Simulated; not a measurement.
Starting geometry of a relaxation of a model of amorphous hafnia (Hf16O32), as a machine-learned potential (CHGNet) left it. It is a model cell: composition and starting density were chosen by hand, and all elements were melted together.

```
HfO2
1.0
    8.51037     0.00000     0.00000
    0.00000     8.51037     0.00000
    0.00000     0.00000     8.51037
Hf O
16 32
Direct
  0.38957   0.30662   0.14213
  0.74744   0.33378   0.94866
  0.88075   0.90163   0.51239
  0.01258   0.54122   0.28716
  0.21035   0.83531   0.15891
  0.24388   0.09787   0.45593
  0.54542   0.00309   0.66578
  0.23970   0.80360   0.75047
  0.57937   0.99035   0.25714
  0.41142   0.38318   0.73823
  0.10033   0.16382   0.81983
  0.53739   0.69240   0.99023
  0.44505   0.65214   0.44492
  0.84117   0.51416   0.62562
  0.93941   0.19747   0.24021
  0.88566   0.80624   0.91952
  0.09772   0.93470   0.92928
  0.51388   0.45046   0.96821
  0.15915   0.29998   0.26973
  0.91691   0.15309   0.00805
  0.32034   0.58828   0.64849
  0.25845   0.30957   0.92942
  0.86623   0.41400   0.14288
  0.34424   0.05779   0.19841
  0.69790   0.86593   0.06262
  0.50208   0.79913   0.78899
  0.21295   0.65964   0.32641
  0.23757   0.27565   0.62042
  0.29354   0.70627   0.97121
  0.06899   0.98674   0.31108
  0.60812   0.19842   0.12303
  0.59616   0.22376   0.76974
  0.00404   0.70949   0.72139
  0.45820   0.77924   0.21340
  0.89412   0.67836   0.43924
  0.32325   0.87255   0.52498
  0.60774   0.50681   0.59242
  0.32718   0.03558   0.77314
  0.77988   0.94210   0.72507
  0.78717   0.06511   0.36338
  0.45189   0.46592   0.29516
  0.76001   0.59482   0.88355
  0.48454   0.12256   0.45921
  0.99880   0.71443   0.11482
  0.62382   0.84213   0.46870
  0.91501   0.37865   0.44554
  0.06009   0.02913   0.61560
  0.91987   0.34014   0.77368
```

Level of theory: PBE, scalar-relativistic without spin-orbit coupling (plane waves to 420 eV, PAW). Sampling: one k-point at (1/4, 1/4, 1/4); Fermi-Dirac width 0.02 eV; no spin polarisation. The cell may change its volume and shape.

Bonds are counted up to Hf-Hf 3.34 Å, Hf-O 2.76 Å, O-O 1.58 Å. Two cations that share two anions don't count as bonded, nor two that share one unless they lie closer than Hf-Hf 3.25 Å.

Question: What does the relaxation do?

Answer: The energy falls by 8 meV/atom in 9 steps, and the largest force component goes from 0.36 to 0.012 eV/Å. The run converged. The volume changes by -1.7 %, to 605.7 Å³ (the energy change holds a step of up to some meV/atom where a fresh plane-wave basis is taken at the new cell). Stress components of up to 0.0 GPa stay. Mean coordination at one set of cut-offs (metal atoms count anions alone where O, N, F or Cl are present): Hf 6.62 to 6.69, O 3.31 to 3.34.

Question: Which 12 atoms move most, and how (Å, apart from the cell's own change and a common shift)?

Answer: 
```
atom     dx     dy     dz
----  -----  -----  -----
O28   -0.14   0.06  -0.02
O35   -0.06  -0.06  -0.06
O47    0.06  -0.08   0.04
O43   -0.03   0.08   0.04
O40   -0.01   0.03   0.09
Hf15  -0.04   0.02   0.08
O33   -0.04   0.04  -0.07
O36    0.04  -0.02  -0.07
O39    0.03   0.06   0.04
Hf10  -0.04  -0.03  -0.05
Hf3    0.05  -0.05   0.02
O46    0.03  -0.06  -0.01
```
